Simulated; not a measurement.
Structure of liquid or glassy (it is in mid-quench) In9Ga9Zn9O36H2 (periodic cell): The frame is taken from the quench, at a set temperature of 1667 K (mean kinetic temperature of the ramp that ends there 1798 K), run with the CHGNet potential and a short-range wall. O atoms were pushed apart under 1.9 Å during the dynamics, to hinder bonds among them. The volume is set by the preparation, not predicted. It is a model cell: composition and starting density were chosen by hand, and all elements were melted together. Formal charges leave 2 electrons over. The stretch lasted under a few ps.

```xyz
65
Lattice="9.4052 0.0000 0.0000 0.0000 9.4052 0.0000 0.0000 0.0000 9.4052" Properties=species:S:1:pos:R:3 pbc="T T T"
In     7.5957     4.3907     6.8667
In     1.4409     0.7838     1.6472
In     6.9330     4.2314     3.8002
In     0.8058     6.9315     5.8184
In     7.7467     0.5894     6.5785
In     2.5887     5.0959     7.8445
In     2.1177     1.1550     7.2779
In     0.5418     3.6376     4.9933
In     4.7023     3.0534     6.3744
Ga     8.4590     0.9956     3.6275
Ga     6.7173     7.4789     8.4496
Ga     1.3339     4.7027     1.8805
Ga     6.5276     2.4744     1.1120
Ga     9.1562     2.8178     9.0750
Ga     7.8626     5.8721     0.9803
Ga     4.4293     0.1744     8.9645
Ga     3.4777     6.9898     1.0465
Ga     7.6460     0.3713     0.9479
Zn     3.1979     5.4836     4.1836
Zn     3.5557     2.8697     0.1580
Zn     0.3218     7.3747     2.6450
Zn     5.3776     0.4465     4.1305
Zn     0.5694     7.8627     8.4297
Zn     3.2445     8.0860     3.5813
Zn     3.5105     8.2573     6.4284
Zn     4.9337     4.6342     2.2165
Zn     2.7055     2.3561     3.7170
O      3.1513     3.0151     7.8382
O      4.5622     2.0306     4.2832
O      9.2326     5.3995     2.4408
O      9.0979     9.1358     2.2532
O      5.6599     4.7706     5.2609
O      1.8755     8.6500     6.9146
O      3.1739     0.2543     2.4015
O      1.9789     5.1283     5.6564
O      6.1151     1.0134     9.3497
O      9.2655     2.9589     7.2104
O      7.3336     5.7659     8.4870
O      3.3707     5.2559     0.3956
O      9.1238     0.8617     9.0632
O      1.1797     3.7230     0.2365
O      7.6473     3.5946     0.2314
O      4.8286     2.7768     1.4621
O      8.0265     8.9324     4.9415
O      4.3232     0.5528     6.8131
O      8.2906     8.3955     7.7605
O      8.0520     2.7876     4.7931
O      0.4783     6.1509     7.7018
O      6.6797     5.6057     2.4011
O      8.3000     5.6362     5.4399
O      1.6829     7.3316     0.8159
O      0.3519     2.4816     2.7573
O      7.2190     7.6990     0.8130
O      4.0306     6.4274     6.9530
O      6.5184     2.3115     7.0552
O      4.3162     6.6649     2.7280
O      6.8691     1.3815     2.4470
O      4.5464     7.7960     8.8382
O      2.0140     2.0103     5.4830
O      4.7024     7.9321     4.8170
O      2.8095     1.1567     9.3289
O      1.4933     7.2787     3.9844
O      2.5245     4.0861     3.0996
H      5.3505     7.2681     4.8358
H      4.2123     5.8751     6.1029
```

Calculation: PBE, scalar-relativistic without spin-orbit coupling (plane waves to 420 eV, PAW). Sampling: the zone centre alone; Fermi-Dirac width 0.1 eV; no spin polarisation.

### Question
What static pressure (without the ions' kinetic part) does the frame have on this sampling and cutoff?

### Answer
6.12 GPa

### Question
List the forces that the calculation returns.

### Answer

```
atom     Fx     Fy     Fz
----  -----  -----  -----
In1   -0.21  -0.93   1.22
In2   -1.25   0.62  -1.57
In3    2.34  -0.25   1.80
In4   -2.73  -0.62   0.67
In5   -0.80   2.72   2.08
In6   -2.26   0.67   0.40
In7   -0.06   2.52   0.30
In8    0.41  -0.44   1.20
In9    0.56  -2.09  -1.91
Ga10   0.07   1.01   0.46
Ga11  -0.33   0.36  -0.25
Ga12   0.87  -1.99  -3.12
Ga13  -1.13   2.47  -2.57
Ga14   0.69  -1.20  -1.36
Ga15  -0.47  -1.01  -0.23
Ga16   0.71   1.58  -1.18
Ga17   0.57   0.03  -1.29
Ga18   1.45  -4.34  -1.35
Zn19   0.46   0.68   0.18
Zn20   0.15   1.57   1.97
Zn21  -1.03  -0.29  -1.95
Zn22   0.09  -0.91   0.19
Zn23   1.04   0.39   1.87
Zn24  -0.92   1.10  -0.98
Zn25   3.69  -1.23  -0.33
Zn26  -1.42   0.74  -1.41
Zn27   1.30  -2.32   0.35
O28    0.53   2.21  -3.20
O29    0.25   1.83   0.82
O30   -1.43   1.76  -0.73
O31   -0.60   0.70   0.22
O32   -2.13  -0.37   1.49
O33   -4.11  -1.83   0.48
O34    1.27  -0.85   1.71
O35    0.63  -0.87  -0.15
O36    0.06  -1.32  -0.03
O37    0.17   0.04  -0.46
O38   -0.74  -0.32   0.46
O39    0.46  -0.91   0.71
O40    0.12   1.23   2.17
O41    1.59   0.93   1.38
O42   -0.89   0.47   1.40
O43   -1.12   2.36   1.46
O44    0.29   1.45  -2.50
O45   -0.03   0.43   2.11
O46   -2.53  -0.25  -0.88
O47   -0.26  -1.20  -1.04
O48    1.98  -1.36   0.21
O49   -1.07  -0.51  -1.05
O50    1.26  -0.46  -1.52
O51   -1.10   0.97   0.43
O52    0.51  -1.97   0.51
O53    0.54   1.43   0.76
O54    0.20  -1.95  -1.65
O55    0.48   0.95  -0.22
O56   -1.10  -1.40  -0.90
O57    1.80  -2.31   2.70
O58    0.86  -0.36   1.54
O59   -1.33   1.16  -1.66
O60   -0.59   3.75   0.58
O61   -0.65  -2.49   0.35
O62    2.26   0.34   0.74
O63    0.48   0.93  -0.69
H64    1.81  -2.05  -0.24
H65    0.37   0.99   1.51
```
(forces in eV/Å)
